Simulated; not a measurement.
Consider the following.

End structure of Cl on the 1x1 (111) surface of fcc Ni, ferromagnetic, one in a 2x1 cell, started at the site 'hollow Ni-Ni-Ni over Ni at depth 4.0 Å':

```xyz
9
Lattice="4.9771 0.0000 0.0000 -1.2443 2.1552 0.0000 0.0000 0.0000 25.5000" Properties=species:S:1:pos:R:3 pbc="T T T"
Ni     0.0000     1.4368     9.7295
Ni     2.4886     1.4368     9.7295
Ni     1.2443     0.7184    11.7361
Ni     3.7329     0.7184    11.7361
Ni    -0.0029    -0.0017    13.7951
Ni     2.4840    -0.0027    13.7422
Ni    -0.0187     1.4260    15.8047
Ni     2.4947     1.4403    15.7551
Cl     1.4433     0.8333    17.7036
```

Model: 9-atom slab, 6.0 Å thick at the start under the adsorbate (thin: gaps and levels are the slab's own), 7x14x1 mesh, Fermi-Dirac 0.1 eV, dipole correction, 4 atoms held, the rest relaxed; start symmetry kept, larger cells not searched; spin-polarised, no spin-orbit, no U, no dispersion correction. At the end it is bonded to 3 Ni. In PBE it is, or lies within 0.03 eV of, the lowest of the starts that converged.

A negative adsorption energy means that the adsorbate is more stable on the surface than in its reference.

Q: Estimate the work function of the top face that PBE returns for this input.

A: 4.81 eV

Q: What is the computed change of the work function (PBE)?

A: -0.27 eV

Q: Give the change of the step from the bottom to the top vacuum level, against the clean slab at the level PBE.

A: -0.26 eV

Q: Predict the adsorption energy against ½ Cl2(g) from PBE.

A: -0.81 eV
